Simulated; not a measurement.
Terminations of the (111) surface of fcc Ni, ferromagnetic, measured from the surface 'clean 1x1'. Atoms come from or go to: Al: fcc Al, Cr: bcc Cr, antiferromagnetic, Ge: germanium, Ni: fcc Ni, ferromagnetic, Pt: fcc Pt, Rh: fcc Rh, Si: silicon, Sn: beta tin, V: bcc V. ΔE is the energy of forming the row's surface from that one (negative: more stable at these reservoirs); the vacuum level's shift is aligned on the shared bottom. No zero-point or thermal terms. These are constructed structures in small cells; real faces may alloy, dewet or reconstruct in larger ones, and not all known structures of the face are among them. Slabs of about 10 Å with all that they carry, Fermi-Dirac smearing of 0.1 eV. Bottom of the slabs: a bare face, its two planes held. Relaxed from the named starts with such symmetry as they have, on meshes of like density; energies extrapolated to zero smearing; no spin-orbit coupling, no U. Spin-polarised runs, if any, are marked in brackets, and their order is one that fits the cell; the others ran without spin. Where a second, spin-polarised start was run, the lower counts. A dash marks a value that is undefined for that row (no clear gap, or no work function of a gapped slab) or was not read reliably on its mesh.

The numbers are results of PBE (plane waves to 420 eV, PAW), not measurements.

```json
[
 {"surface": "a layer of V in place of the second plane [spin, 2.1 μB a cell]", "atoms added per 1x1": "-1 Ni, +1 V", "ΔE per 1x1 (eV)": "___", "shift of the vacuum level (eV)": "-0.54", "work function (eV)": "4.53"},
 {"surface": "a pseudomorphic layer of Pt in the host's stacking [spin, 4.1 μB a cell]", "atoms added per 1x1": "+1 Pt", "ΔE per 1x1 (eV)": "0.17", "shift of the vacuum level (eV)": "0.38", "work function (eV)": "5.43"},
 {"surface": "a pseudomorphic layer of Cr in the host's stacking [spin, 3.1 μB a cell]", "atoms added per 1x1": "+1 Cr", "ΔE per 1x1 (eV)": "___", "shift of the vacuum level (eV)": "0.38", "work function (eV)": "5.44"},
 {"surface": "(√3x√3)R30° surface alloy, Si on one Ni site of the top plane [spin, 9.2 μB a cell]", "atoms added per 1x1": "-0.333 Ni, +0.333 Si", "ΔE per 1x1 (eV)": "-0.65", "shift of the vacuum level (eV)": "-0.06", "work function (eV)": "5.00"},
 {"surface": "a layer of Sn in place of the second plane [spin, 2.2 μB a cell]", "atoms added per 1x1": "-1 Ni, +1 Sn", "ΔE per 1x1 (eV)": "___", "shift of the vacuum level (eV)": "0.22", "work function (eV)": "5.28"},
 {"surface": "a pseudomorphic layer of Rh in the host's stacking [spin, 4.5 μB a cell]", "atoms added per 1x1": "+1 Rh", "ΔE per 1x1 (eV)": "0.32", "shift of the vacuum level (eV)": "0.24", "work function (eV)": "5.30"},
 {"surface": "a layer of Cr in place of the second plane [spin, 2.4 μB a cell]", "atoms added per 1x1": "+1 Cr, -1 Ni", "ΔE per 1x1 (eV)": "0.17", "shift of the vacuum level (eV)": "-0.45", "work function (eV)": "4.62"},
 {"surface": "(√3x√3)R30° surface alloy, Pt on one Ni site of the top plane [spin, 11.3 μB a cell]", "atoms added per 1x1": "-0.333 Ni, +0.333 Pt", "ΔE per 1x1 (eV)": "-0.18", "shift of the vacuum level (eV)": "0.25", "work function (eV)": "5.31"},
 {"surface": "a pseudomorphic layer of Si in the host's stacking [spin, 3.3 μB a cell]", "atoms added per 1x1": "+1 Si", "ΔE per 1x1 (eV)": "-0.41", "shift of the vacuum level (eV)": "-0.65", "work function (eV)": "4.41"},
 {"surface": "a pseudomorphic layer of Al in the host's stacking [spin, 3.3 μB a cell]", "atoms added per 1x1": "+1 Al", "ΔE per 1x1 (eV)": "___", "shift of the vacuum level (eV)": "-0.95", "work function (eV)": "4.12"},
 {"surface": "a pseudomorphic layer of Ge in the host's stacking [spin, 3.4 μB a cell]", "atoms added per 1x1": "+1 Ge", "ΔE per 1x1 (eV)": "___", "shift of the vacuum level (eV)": "-1.10", "work function (eV)": "3.97"},
 {"surface": "a layer of Si in place of the second plane [spin, 2.1 μB a cell]", "atoms added per 1x1": "-1 Ni, +1 Si", "ΔE per 1x1 (eV)": "-0.48", "shift of the vacuum level (eV)": "-0.13", "work function (eV)": "4.93"}
]
```

**Question.** What belongs in the gaps?

**Answer.** 
- a layer of V in place of the second plane [spin, 2.1 μB a cell], ΔE per 1x1 (eV): -0.20
- a pseudomorphic layer of Cr in the host's stacking [spin, 3.1 μB a cell], ΔE per 1x1 (eV): 0.61
- a layer of Sn in place of the second plane [spin, 2.2 μB a cell], ΔE per 1x1 (eV): 3.78
- a pseudomorphic layer of Al in the host's stacking [spin, 3.3 μB a cell], ΔE per 1x1 (eV): -0.39
- a pseudomorphic layer of Ge in the host's stacking [spin, 3.4 μB a cell], ΔE per 1x1 (eV): 0.21
